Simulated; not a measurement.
A computed series for BeTe: response to strain

Base system: BeTe in the zinc blende structure (space group F-43m, No. 216; a = 5.6635 Å). Axes: x, y, z lie along the cube axes.

Strains are applied to the cell and any free atomic positions relax; under biaxial strain the out-of-plane vector relaxes too.

All numbers come from Kohn–Sham DFT with the PBE functional, run with PAW and 420 eV plane waves, spin-orbit coupling left out.

```json
[
 {"biaxial strain, plane normal [001], relaxed out of plane (%)": "-3", "out-of-plane strain (%)": "2.22"},
 {"biaxial strain, plane normal [001], relaxed out of plane (%)": "-2.5", "out-of-plane strain (%)": "1.86"},
 {"biaxial strain, plane normal [001], relaxed out of plane (%)": "-2", "out-of-plane strain (%)": "1.50"},
 {"biaxial strain, plane normal [001], relaxed out of plane (%)": "-1.5", "out-of-plane strain (%)": "?"},
 {"biaxial strain, plane normal [001], relaxed out of plane (%)": "-1", "out-of-plane strain (%)": "0.76"},
 {"biaxial strain, plane normal [001], relaxed out of plane (%)": "-0.5", "out-of-plane strain (%)": "0.38"},
 {"biaxial strain, plane normal [001], relaxed out of plane (%)": "0", "out-of-plane strain (%)": "0.00"}
]
```

Question: Fit ε⊥ = −νε + γε² (strains in %) to the rows shown and predict the withheld row.

Answer: Least squares on the printed values gives ν = 0.77 (the biaxial Poisson response) and γ = -0.010 (largest residual 0.00 %); this predicts 1.13 %, and the run gives 1.13 %, in agreement.

No phonon test of stability was made.
